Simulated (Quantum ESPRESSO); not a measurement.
## Worked example: self-consistent single point of a hypothetical Bi₂Te₃ stacking (R-3m, 5 atoms in the cell) in Quantum ESPRESSO

Method: PBEsol, SSSP 1.1.2 efficiency (PBE) pseudopotentials (plane waves; Quantum ESPRESSO).

The input file:

```fortran
&CONTROL
   calculation = 'scf'
   outdir = './out'
   pseudo_dir = './'
   tprnfor = .true.
   tstress = .true.
/
&SYSTEM
   ibrav = 5
   celldm(1) = 19.6525916512
   celldm(4) = 0.905060742192
   nat = 5
   ntyp = 2
   ecutwfc = 40
   ecutrho = 320
   occupations = 'smearing'
   smearing = 'mp'
   degauss = 0.0073499
   input_dft = 'pbesol'
/
&ELECTRONS
   conv_thr = 1.0d-9
   mixing_beta = 0.7
/
ATOMIC_SPECIES
Bi   208.9804  Bi_pbe_v1.uspp.F.UPF
Te   127.6000  Te_pbe_v1.uspp.F.UPF
ATOMIC_POSITIONS {angstrom}
Bi    0.0000000000    0.0000000000   21.2785606188
Bi    0.0000000000    0.0000000000    8.9170723812
Te    0.0000000000    0.0000000000   27.2358570533
Te    0.0000000000    0.0000000000    2.9597759467
Te    0.0000000000    0.0000000000   15.0978165000
K_POINTS {automatic}
5 5 5  0 0 0
```

Log, with long lists cut:

```
     G-vector sticks info
     --------------------
     sticks:   dense  smooth     PW     G-vecs:    dense   smooth      PW
     Sum        4181    2097    639               116773    41303    7021

     bravais-lattice index     =            5
     lattice parameter (alat)  =      19.6526  a.u.
     unit-cell volume          =    1208.0026 (a.u.)^3
     number of atoms/cell      =            5
     number of atomic types    =            2
     number of electrons       =        48.00
     number of Kohn-Sham states=           29
     kinetic-energy cutoff     =      40.0000  Ry
     charge density cutoff     =     320.0000  Ry
     scf convergence threshold =      1.0E-09
     mixing beta               =       0.7000
     number of iterations used =            8  plain     mixing
     Exchange-correlation= PBESOL
                           (   1   4  10   8   0   0   0)

     crystal axes: (cart. coord. in units of alat)
               a(1) = (   0.217875  -0.125790   0.967836 )
               a(2) = (   0.000000   0.251581   0.967836 )
               a(3) = (  -0.217875  -0.125790   0.967836 )

     reciprocal axes: (cart. coord. in units 2 pi/alat)
               b(1) = (  2.294891 -1.324956  0.344411 )
               b(2) = (  0.000000  2.649912  0.344411 )
               b(3) = ( -2.294891 -1.324956  0.344411 )

     ./Bi_pbe_v1.uspp.F.UPF
     Pseudo is Ultrasoft + core correction, Zval = 15.0
     Using radial grid of  899 points,  6 beta functions with:
     Q(r) pseudized with  6 coefficients,  rinner =    1.000   1.000   1.000
                                                       1.000   1.000

     ./Te_pbe_v1.uspp.F.UPF
     Pseudo is Ultrasoft + core correction, Zval =  6.0
     Using radial grid of  891 points,  5 beta functions with:
     Q(r) pseudized with  6 coefficients,  rinner =    1.800   1.800   1.800
                                                       1.800   1.800

     atomic species   valence    mass     pseudopotential
     Bi               15.00   208.98040     Bi( 1.00)
     Te                6.00   127.60000     Te( 1.00)

     12 Sym. Ops., with inversion, found

   Cartesian axes

     site n.     atom                  positions (alat units)
         1        Bi     tau(   1) = (   0.0000000   0.0000000   2.0460737  )
         2        Bi     tau(   2) = (   0.0000000   0.0000000   0.8574352  )
         3        Te     tau(   3) = (   0.0000000   0.0000000   2.6189070  )
         4        Te     tau(   4) = (   0.0000000   0.0000000   0.2846020  )
         5        Te     tau(   5) = (   0.0000000   0.0000000   1.4517545  )

     number of k points=    19  Methfessel-Paxton smearing, width (Ry)=  0.0073
                       cart. coord. in units 2pi/alat
        k(    1) = (   0.0000000   0.0000000   0.0000000), wk =   0.0160000
        k(    2) = (  -0.4589782  -0.2649912   0.0688822), wk =   0.0960000
        k(    3) = (  -0.9179564  -0.5299824   0.1377643), wk =   0.0960000
   [... 16 lines left out ...]

     Dense  grid:   116773 G-vectors     FFT dimensions: ( 120, 120, 120)

     Smooth grid:    41303 G-vectors     FFT dimensions: (  80,  80,  80)

     Initial potential from superposition of free atoms

     starting charge      45.9993, renormalised to      48.0000

     negative rho (up, down):  8.693E-02 0.000E+00

     Self-consistent Calculation

     iteration #  1     ecut=    40.00 Ry     beta= 0.70
     Davidson diagonalization with overlap
     ethr =  1.00E-02,  avg # of iterations =  2.0

     negative rho (up, down):  8.478E-02 0.000E+00

     total energy              =    -445.03348182 Ry
     estimated scf accuracy    <       5.28372698 Ry

     iteration #  2     ecut=    40.00 Ry     beta= 0.70
     Davidson diagonalization with overlap
     ethr =  1.00E-02,  avg # of iterations =  6.3

     negative rho (up, down):  8.382E-02 0.000E+00

     total energy              =    -441.51513950 Ry
     estimated scf accuracy    <      69.71311252 Ry

     iteration #  3     ecut=    40.00 Ry     beta= 0.70
     Davidson diagonalization with overlap
     ethr =  1.00E-02,  avg # of iterations =  5.2

     negative rho (up, down):  8.429E-02 0.000E+00

     total energy              =    -448.58226552 Ry
     estimated scf accuracy    <       0.79110559 Ry

   [... 8 blocks of this kind left out ...]

     iteration # 12     ecut=    40.00 Ry     beta= 0.70
     Davidson diagonalization with overlap
     ethr =  1.48E-11,  avg # of iterations =  6.2

     negative rho (up, down):  8.537E-02 0.000E+00

     total energy              =    -448.71788751 Ry
     estimated scf accuracy    <          6.4E-09 Ry

     iteration # 13     ecut=    40.00 Ry     beta= 0.70
     Davidson diagonalization with overlap
     ethr =  1.34E-11,  avg # of iterations =  1.8

     negative rho (up, down):  8.537E-02 0.000E+00

     End of self-consistent calculation

          k = 0.0000 0.0000 0.0000 (  5175 PWs)   bands (ev):

   -15.9021 -15.9021 -15.8601 -15.8601 -15.8597 -15.8207 -15.8207 -15.8155
   -15.7898 -15.7898  -6.0484  -5.2533  -4.3729  -2.0656  -1.8894   4.4403
     4.8147   4.8147   5.0262   5.0549   5.0549   6.3942   6.4745   6.4745
     6.9258   7.1269   7.1269   8.9755   8.9756

          k =-0.4590-0.2650 0.0689 (  5177 PWs)   bands (ev):

   -15.9009 -15.8967 -15.8616 -15.8540 -15.8520 -15.8238 -15.8228 -15.8184
   -15.7976 -15.7893  -5.7405  -5.0363  -4.1463  -2.4777  -2.0735   3.4422
     3.7757   3.9463   4.2160   4.8103   5.0369   5.9708   6.1890   6.9278
     7.2378   8.0335   8.0347   8.8631   8.8884

   [... 17 blocks of this kind left out ...]

     the Fermi energy is     6.9716 ev

!    total energy              =    -448.71788751 Ry
     estimated scf accuracy    <          1.8E-10 Ry
     smearing contrib. (-TS)   =       0.00005367 Ry
     internal energy E=F+TS    =    -448.71794118 Ry

     The total energy is F=E-TS. E is the sum of the following terms:
     one-electron contribution =    -174.73819770 Ry
     hartree contribution      =     111.28008136 Ry
     xc contribution           =    -170.86447274 Ry
     ewald contribution        =    -214.39535211 Ry

     convergence has been achieved in  13 iterations

     negative rho (up, down):  8.537E-02 0.000E+00

     Forces acting on atoms (cartesian axes, Ry/au):

     atom    1 type  1   force =     0.00000000   -0.00000000    0.00851734
     atom    2 type  1   force =     0.00000000    0.00000000   -0.00851734
     atom    3 type  2   force =     0.00000000    0.00000000    0.00420373
     atom    4 type  2   force =     0.00000000    0.00000000   -0.00420373
     atom    5 type  2   force =     0.00000000    0.00000000    0.00000000

     Total force =     0.013433     Total SCF correction =     0.000094

     negative rho (up, down):  8.537E-02 0.000E+00
          total   stress  (Ry/bohr**3)                   (kbar)     P=      -46.20
  -0.00030809   0.00000000  -0.00000000          -45.32        0.00       -0.00
   0.00000000  -0.00030809  -0.00000000            0.00      -45.32       -0.00
  -0.00000000  -0.00000000  -0.00032598           -0.00       -0.00      -47.95

   JOB DONE.
```

The run converged in 13 iterations.

The layers in this cell are stacked Bi–Te–Te–Te–Bi, unlike the Te–Bi–Te–Bi–Te quintuple layers of real Bi₂Te₃ (tetradymite type), which has the same space group, so its energy and bands are not those of the known compound. The starting cell comes from a database of computed structures, without a prior relaxation at this level. Its lattice was rescaled by a random factor within 2.5 % of one. With a pressure of about -5 GPa the cell is away from its equilibrium volume at this level. The run gives no clean gap (levels at the Fermi energy touch, overlap or are partly filled at this smearing), which alone does not show that the compound is a metal. Spin–orbit coupling, which is strong in Bi and Te and changes the bands near the Fermi energy, was left out.

Cost on one core of a shared machine: roughly 4 min.
